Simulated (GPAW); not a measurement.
## GPAW run on VTl3Se2S2 (Fmm2, 8 atoms in the cell): self-consistent single point

Method: LDA (Perdew-Wang 92), GPAW PAW datasets LDA (gpaw-data 1.0.1) (plane waves; GPAW).

Input as run:

```python
from ase import Atoms
from ase.units import GPa
from gpaw import GPAW, PW

atoms = Atoms(['V', 'Tl', 'Tl', 'Tl', 'Se', 'Se', 'S', 'S'],
              cell=[[0.000000, 5.538300, 3.903990],
                    [5.496445, 0.000000, 3.903990],
                    [5.496445, 5.538300, 0.000000]],
              scaled_positions=[[0.005850, 0.005850, 0.994150],
                                [0.005410, 0.005410, 0.494590],
                                [0.505410, 0.505410, 0.994590],
                                [0.495300, 0.495300, 0.504700],
                                [0.661810, 0.000970, 0.999030],
                                [0.000970, 0.661810, 0.338190],
                                [0.001850, 0.323410, 0.998150],
                                [0.323410, 0.001850, 0.676590]],
              pbc=True)

calc = GPAW(mode=PW(800),
            xc='LDA',
            kpts=(3, 3, 3),
            occupations={'name': 'fixed-uniform'},
            nbands=-4,
            convergence={'density': 1e-05, 'energy': 1e-05, 'bands': -2},
            symmetry={'symmorphic': False, 'tolerance': 0.0005},
            maxiter=120,
            txt='-')

atoms.calc = calc

energy = atoms.get_potential_energy()
print('Energy (eV):', round(energy, 6))
forces = atoms.get_forces()
print('Forces (eV/Ang):')
print(forces.round(5))
stress = atoms.get_stress()
print('Stress (GPa, Voigt):', (stress / GPa).round(4))
```

Output, abridged:

```
Input parameters:
  convergence: {bands: -2,
                density: 1e-05,
                energy: 1e-05}
  kpts: [3 3 3]
  maxiter: 120
  mode: {ecut: 800.0,
         name: pw}
  nbands: -4
  occupations: {name: fixed-uniform}
  symmetry: {symmorphic: False,
             tolerance: 0.0005}

species:
  V:
    name: Vanadium
    Z: 23.0
    valence: 13
    core: 10
    charge: 0.0
    file: V.LDA.gz

    # Using partial waves for V as LCAO basis

  Tl:
    name: Thallium
    Z: 81.0
    valence: 13
    core: 68
    charge: 0.0
    file: Tl.LDA.gz

    # Using partial waves for Tl as LCAO basis

  Se:
    name: Selenium
    Z: 34.0
    valence: 6
    core: 28
    charge: 0.0
    file: Se.LDA.gz

    # Using partial waves for Se as LCAO basis

  S:
    name: Sulfur
    Z: 16.0
    valence: 6
    core: 10
    charge: 0.0
    file: S.LDA.gz

    # Using partial waves for S as LCAO basis

Reference energy: -1828694.629556  # eV

Spin-paired calculation

site-packages/gpaw/utilities/gpts.py:44: UserWarning: Initial realspace grid (45,45,54) inconsistent with symmetries.
site-packages/gpaw/utilities/gpts.py:71: UserWarning: Using symmetrized grid: (54,54,54).

  warnings.warn('Using symmetrized grid: ({},{},{}).\n'.format(*N_c))
Convergence criteria:
 Maximum [total energy] change in last 3 cyles: 1e-05 eV / valence electron
 Maximum integral of absolute [dens]ity change: 1e-05 electrons / valence electron
 Maximum integral of absolute [eigenst]ate change: 4e-08 eV^2 / valence electron
 Maximum number of scf [iter]ations: 120

Symmetries present (total): 4
Symmetries with fractional translations: 0
27 k-points: 3 x 3 x 3 Monkhorst-Pack grid
8 k-points in the irreducible part of the Brillouin zone
       k-points in crystal coordinates                weights
   0:     0.00000000    0.00000000    0.00000000          1/27
   1:     0.00000000    0.33333333    0.33333333          2/27
   2:     0.33333333   -0.33333333   -0.33333333          4/27
   3:     0.33333333    0.00000000   -0.33333333          4/27
   4:     0.33333333    0.00000000    0.33333333          2/27
   5:     0.33333333    0.33333333   -0.33333333          4/27
   6:     0.33333333    0.33333333    0.00000000          2/27
   7:     0.33333333    0.33333333    0.33333333          8/27

Wave functions: Plane wave expansion
  Cutoff energy: 800.000 eV
  Number of coefficients (min, max): 12171, 12229
  Pulay-stress correction: 0.000000 eV/Ang^3 (de/decut=0.000000)

Occupation numbers: # Uniform distribution of occupation numbers

Eigensolver

Densities:
  Coarse grid: 54*54*54 grid
  Fine grid: 108*108*108 grid
  Total Charge: 0.000000

Density mixing:
  Method: separate
  Backend: pulay
  Linear mixing parameter: 0.05
  old densities: 5
  Damping of long wavelength oscillations: 50

Hamiltonian:
  XC and Coulomb potentials evaluated on a 108*108*108 grid
  External potential:
    NoExternalPotential

Number of atoms: 8
Number of atomic orbitals: 56
Number of bands in calculation: 42
Number of valence electrons: 76
Bands to converge: 40

Density initialized from atomic densities
  42 bands from LCAO basis set

Atomic positions and initial magnetic moments

Positions:
   0 V      5.496445    5.538300    0.045677    ( 0.0000,  0.0000,  0.0000)
   1 Tl     2.748222    2.769150    0.042241    ( 0.0000,  0.0000,  0.0000)
   2 Tl     8.244667    8.307450    3.946231    ( 0.0000,  0.0000,  0.0000)
   3 Tl     5.496445    5.538300    3.867292    ( 0.0000,  0.0000,  0.0000)
   4 Se     5.496445    9.198230    2.587486    ( 0.0000,  0.0000,  0.0000)
   5 Se     5.496445    1.878370    2.587486    ( 0.0000,  0.0000,  0.0000)
   6 S      7.263882    5.538300    1.269812    ( 0.0000,  0.0000,  0.0000)
   7 S      3.729008    5.538300    1.269812    ( 0.0000,  0.0000,  0.0000)

Unit cell:
           periodic     x           y           z      points  spacing
  1. axis:    yes    0.000000    5.538300    3.903990    54     0.1022
  2. axis:    yes    5.496445    0.000000    3.903990    54     0.1022
  3. axis:    yes    5.496445    5.538300    0.000000    54     0.1022

  Lengths:   6.775980   6.741813   7.802799
  Angles:   54.949577  54.539835  70.510588

Effective grid spacing dv^(1/3) = 0.1147

     iter     time        total  log10-change:
                         energy   eigst   dens
iter:   1 --:--:--   -42.461790   +0.09
iter:   2 --:--:--   -42.085821   -0.67  -1.31
iter:   3 --:--:--   -41.191000   -0.92  -1.34
iter:   4 --:--:--   -40.585225   -1.22  -1.45
iter:   5 --:--:--   -40.571477   -1.91  -1.69
iter:   6 --:--:--   -40.939178   -1.44  -1.75
   [... 2 lines left out ...]
iter:   9 --:--:--   -40.530933   -2.01  -1.97
iter:  10 --:--:--   -40.535728   -2.67  -2.63
iter:  11 --:--:--   -40.530369   -2.89  -2.58
iter:  12 --:--:--   -40.529445   -3.12  -2.95
iter:  13 --:--:--   -40.529475   -2.98  -3.13
iter:  14 --:--:--   -40.529205c  -3.20  -3.21
iter:  15 --:--:--   -40.529264c  -3.41  -3.42
iter:  16 --:--:--   -40.529790c  -3.33  -3.39
iter:  17 --:--:--   -40.529178c  -3.59  -3.09
iter:  18 --:--:--   -40.529178c  -3.64  -3.80
iter:  19 --:--:--   -40.529169c  -3.72  -3.93
iter:  20 --:--:--   -40.529166c  -3.79  -4.08
iter:  21 --:--:--   -40.529166c  -3.85  -4.18
iter:  22 --:--:--   -40.529165c  -3.98  -4.23
iter:  23 --:--:--   -40.529165c  -4.12  -4.52
iter:  24 --:--:--   -40.529165c  -4.33  -4.65
iter:  25 --:--:--   -40.529165c  -4.34  -4.74
iter:  26 --:--:--   -40.529165c  -4.57  -5.05c
iter:  27 --:--:--   -40.529165c  -4.51  -5.09c
iter:  28 --:--:--   -40.529165c  -4.71  -5.07c
iter:  29 --:--:--   -40.529165c  -4.84  -5.45c
iter:  30 --:--:--   -40.529165c  -4.87  -5.50c
iter:  31 --:--:--   -40.529165c  -5.03  -5.40c
   [... 17 lines left out ...]
iter:  49 --:--:--   -40.529165c  -6.93  -7.87c
iter:  50 --:--:--   -40.529165c  -7.13  -7.62c
iter:  51 --:--:--   -40.529165c  -7.23  -7.86c
iter:  52 --:--:--   -40.529165c  -7.37  -8.23c
iter:  53 --:--:--   -40.529165c  -7.33  -8.28c
iter:  54 --:--:--   -40.529165c  -7.52c -8.13c

Converged after 54 iterations.

Dipole moment: (-0.000000, 0.000000, -4.281133) |e|*Ang

Energy contributions relative to reference atoms: (reference = -1828694.629556)

Kinetic:        +25.437858
Potential:      -33.596078
External:        +0.000000
XC:             -32.815716
Entropy (-ST):   +0.000000
Local:           +0.444771
SIC:             +0.000000
--------------------------
Free energy:    -40.529165
Extrapolated:   -40.529165

Showing only first 2 kpts
 Kpt  Band  Eigenvalues  Occupancy
  0    36      2.04855    2.00000
  0    37      2.09951    2.00000
  0    38      5.11124    0.00000
  0    39      5.14144    0.00000

  1    36      2.49353    2.00000
  1    37      2.64754    2.00000
  1    38      4.57202    0.00000
  1    39      4.84478    0.00000

Fermi level: 3.67832

Gap: 1.787 eV
Transition (v -> c):
  (s=0, k=6, n=37, [0.33, 0.33, 0.00]) -> (s=0, k=1, n=38, [0.00, 0.33, 0.33])
Direct/indirect transitions are different
Direct gap: 1.894 eV
Transition at: (s=0, k=2, n=37, [0.33, -0.33, -0.33])
Energy (eV): -40.529165

Forces in eV/Ang:
  0 V     0.00000    0.00000   -0.24576
  1 Tl    0.00000    0.00000    0.06576
  2 Tl   -0.00000    0.00000    0.06576
  3 Tl    0.00000    0.00000   -0.03028
  4 Se    0.00000    0.37355    0.28832
  5 Se    0.00000   -0.37355    0.28832
  6 S    -0.34361    0.00000   -0.21606
  7 S     0.34361    0.00000   -0.21606

Stress tensor:
     0.026007    -0.000000    -0.000000
    -0.000000     0.027669     0.000000
    -0.000000     0.000000     0.027011
Stress (GPa, Voigt): [ 4.1668  4.4331  4.3277  0.     -0.     -0.    ]
```

The run converged in 54 iterations. GPAW prints stress with tension positive.

The starting cell comes from a database of computed structures (which also holds hypothetical and non-ambient phases and stackings), without a prior relaxation at this level. Spin-orbit coupling is off. With a pressure of about -4 GPa the cell is away from its equilibrium volume at this level.

Cost on one core of a shared machine: roughly 8 min.
